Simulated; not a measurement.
InAs, response to strain

Consider InAs in the zinc blende structure (space group F-43m, No. 216; a = 6.087 Å).

Strains are applied to the cell and any free atomic positions relax.

Calculations: Kohn–Sham DFT with the PBEsol functional, run with PAW and 420 eV plane waves, no SOC.

Candidates:
(a) isotropic strain +0.50 %
(b) isotropic strain −2.00 %
(c) isotropic strain −1.50 %
(d) isotropic strain −3.00 %

Notes on the quantities. energy relative to the base: free energy F.

Problem. Order them by energy relative to the base, lowest first.

Solution. (a) isotropic strain +0.50 % (+1.1 meV/atom), (c) isotropic strain −1.50 % (+11 meV/atom), (b) isotropic strain −2.00 % (+19 meV/atom), (d) isotropic strain −3.00 % (+44 meV/atom)

InAs is a semiconductor, but PBEsol closes its gap in the unstrained cell. The mesh was chosen for an insulator and is coarse for such a gapless result. Stability against distortions was not tested. The final runs are not spin-polarised.
